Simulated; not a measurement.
(Ga,In)2O3: GaIn3O6

A 40-atom cell of (Ga,In)2O3 started in the kappa-alumina structure, site fractions Ga 0.250, In 0.750, short-range order 0.00 among the nearest mixed sites of the first mixed sublattice (0 is random, a negative value favours unlike neighbours), space group P1 at the end.

All values below come from r2SCAN (plane waves to 500 eV, PAW). Spin–orbit coupling is left out. Its k-point mesh 5×3×3, Fermi–Dirac width 0.01 eV.

volume per atom: 12.43 Å³
In–O bonds (within 1.22 times the sum of covalent radii): 2.164 Å on average, from 2.023 to 2.527 (65)
Ga–O bonds (within 1.22 times the sum of covalent radii): 1.993 Å on average, from 1.877 to 2.213 (21)
r2SCAN gap over the mesh and listed points off it: 1.69 eV

```
CELL_PARAMETERS angstrom
      5.46754     0.00196     0.00586
      0.00334     9.41464     0.03608
      0.01136     0.03866     9.66124
ATOMIC_POSITIONS crystal
  In 0.70393 0.14261 0.17643
  In 0.29296 0.84837 0.67541
  In 0.79946 0.62818 0.69345
  In 0.21717 0.36307 0.19045
  In 0.67699 0.83053 0.00411
  In 0.31419 0.16563 0.51790
  In 0.81720 0.33533 0.50632
  Ga 0.18379 0.66147 0.01103
  In 0.18374 0.03035 0.99904
  In 0.81138 0.97410 0.51141
  Ga 0.31779 0.52265 0.50707
  Ga 0.69238 0.47824 0.99887
  In 0.68164 0.17744 0.79409
  In 0.31097 0.83192 0.29249
  In 0.81212 0.64775 0.28812
  Ga 0.19888 0.37037 0.80673
  O  0.98213 0.51999 0.12763
  O  0.05174 0.47264 0.64543
  O  0.51634 0.02293 0.65540
  O  0.47008 0.97572 0.14020
  O  0.32010 0.83093 0.89937
  O  0.65251 0.15869 0.39456
  O  0.17580 0.35194 0.40666
  O  0.84648 0.64817 0.90886
  O  0.02132 0.80663 0.12997
  O  0.96428 0.16683 0.62941
  O  0.48090 0.33143 0.64684
  O  0.49643 0.66922 0.13211
  O  0.44381 0.65259 0.64119
  O  0.57434 0.34566 0.13387
  O  0.07412 0.16242 0.16857
  O  0.92264 0.83183 0.67191
  O  0.32748 0.20021 0.88374
  O  0.66035 0.82599 0.38014
  O  0.14995 0.65377 0.39481
  O  0.86929 0.35315 0.88198
  O  0.63357 0.50487 0.42263
  O  0.35719 0.50649 0.92012
  O  0.81302 0.03246 0.94667
  O  0.18155 0.96742 0.44940
```
